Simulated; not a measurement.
Where the default PAW files enter, the runs use the earlier of the program's two default sets.

```
CELL_PARAMETERS angstrom
      4.16884     0.00000     0.00000
      0.00000     6.77962     0.00000
      2.08442     0.00000     3.61032
ATOMIC_POSITIONS crystal
  Cd 0.66667 0.49978 0.66667
  Cd 0.33333 0.99978 0.33333
  S  0.66667 0.12322 0.66667
  S  0.33333 0.62322 0.33333
```

Space group of this cell: P6_3mc, wurtzite. The cell is taken as given.

Level of theory: r2SCAN (plane waves, PAW).

The current runs along the normal of the first two printed vectors; no spin-orbit coupling. Scaled by the factor s: all lengths (ions clamped). Meshes 8×6×8 and 8×6 across the current in all rows.

```csv
s,mean pressure (GPa),slowest mid-gap decay constant κ (1/Å)
0.98,3.9,0.136
1.00,-0.2,0.128
1.02,-3.3,?
```

**Question.** Take the slope of the slowest mid-gap decay constant κ against ln s from the two given rows, extrapolate to s = 1.02, and say what the run there gives.

**Answer.** Slope = (0.136 − 0.128) / ln 0.98 = -0.396 1/Å. The line gives 0.128 + (-0.396) × ln 1.02 = 0.120 1/Å. The run gives 0.120 1/Å, as the line does.
